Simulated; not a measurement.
We consider antifluorite Na2Te, described by r²SCAN+rVV10 (plane waves, PAW).

Numerical settings: plane-wave cutoff 560 eV, 8×8×8 k mesh, Fermi–Dirac smearing 0.01 eV, scalar-relativistic PAW data made under PBE.

Cell (relaxed at this level):

Space group Fm-3m (No. 225); a = b = c = 7.238 Å, α = β = γ = 90.00°

| atom | site | symmetry | x | y | z |
|---|---|---|---|---|---|
| Na | 8c | -43m | 0.2500 | 0.2500 | 0.2500 |
| Te | 4a | m-3m | 0.0000 | 0.0000 | 0.0000 |
(The calculation used a cell of 3 atoms; values per cell refer to that cell.)

Question: What does this level give for the bulk modulus B0, band gap and pressure derivative B′ of the bulk modulus?

Answer: 
* **bulk modulus B0**: 21.6 GPa
* **band gap**: 2.64 eV
* **pressure derivative B′ of the bulk modulus**: 4.3

Spin–orbit coupling is not included; with these elements it can move the gap by several tenths of an eV or more.

Computed values are for the static lattice.

The result took very roughly 2.1 core-minutes.
